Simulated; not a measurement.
Data:

```
CELL_PARAMETERS angstrom
      2.50973     0.00000     0.00000
      1.25486     2.17349     0.00000
      1.25486    -0.72450     2.09982
ATOMIC_POSITIONS crystal
  B  0.99959 0.00021 0.00062
  N  0.50041 0.24979 0.74938
```

No spin polarisation.

Computed with DFT with PBE, PAW potentials and a 420 eV plane-wave cutoff, spin-orbit coupling left out. Γ-centred 16×16×16 mesh, Fermi–Dirac width 0.05 eV.

Problem. Predict the valence-band top at Γ, smallest direct gap, in-plane stress and space group.

Solution. The valence-band top at Γ (three highest levels, from the VBM) is 0.00, 0.00, -0.16 eV, the smallest direct gap is 8.37 eV and the mean in-plane stress (compression positive) is +23.5 GPa. The space group comes out as R3m (No. 160).

The cells carry an imposed strain or load. No phonon test of stability was made. The cell was made from BN in the zinc blende structure (space group F-43m, No. 216) by this change: biaxial strain −2.08 %, plane normal [111], relaxed out of plane.
